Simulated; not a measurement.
We consider zinc-blende ZnO (metastable phase), described by HSE06 (plane waves, PAW).

Run with plane-wave cutoff 460 eV, 8×8×8 k mesh, Fermi–Dirac smearing 0.01 eV, scalar-relativistic PAW data made under PBE.

The direct gap at Γ against volume; x = 100 ln(V/11.821 Å³). One gap is withheld.

```
V (Å³/atom)      x  gap (eV)
-----------  -----  --------
11.334       -4.21         ?
11.632       -1.61     2.436
11.821        0.00     2.402
12.229        3.39     2.328
12.527        5.80     2.274
```

Problem. Fit a straight line to the rows shown, give the volume deformation potential and predict the withheld gap.

Solution. Means of the 4 rows: x̄ = 1.895, ȳ = 2.3600 eV. Σ(x − x̄)(y − ȳ) = -0.7296 and Σ(x − x̄)² = 33.360, so the slope is -0.0219 eV per unit of x, and dE_g/d ln V = -2.2 eV. At x = -4.21: 2.3600 + (-0.0219) × (-4.21 − (1.895)) = 2.494 eV. The run gives 2.491 eV, 0.003 eV below the line.

Measured, for comparison: band gap 3.27 eV (temperature not stated, not corrected to a static lattice, thin film (phase not grown in bulk); the source names no primary; as tabulated in Aras and Kılıç (2014), arXiv:1312.4272). Computed (at the HSE06 equilibrium volume, 11.931 Å³/atom) less measured: band gap -0.89 eV.
